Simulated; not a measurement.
MoSi2: response to strain

Take MoSi2 (space group I4/mmm, No. 139; a = 3.217 Å, c = 7.875 Å; relaxed with 0.1 eV smearing) as the base.

Strains are applied to the cell and any free atomic positions relax.

The values are results of plane-wave PAW DFT at the PBE level (unnamed code 420 eV), no SOC, not measurements.

Candidates:
(a) isotropic strain +1.50 %
(b) isotropic strain +0.50 %
(c) isotropic strain +3.00 %

Notes on the quantities. energy relative to the base: free energy F.

The energy rises with the expansion. Roughly how many meV/atom above the base does each candidate lie, if the strain is that of each cell length?

(b) isotropic strain +0.50 % (+1.9 meV/atom), (a) isotropic strain +1.50 % (+17 meV/atom), (c) isotropic strain +3.00 % (+63 meV/atom)

Whether these cells are dynamically stable was not tested. All final runs are without spin polarisation.
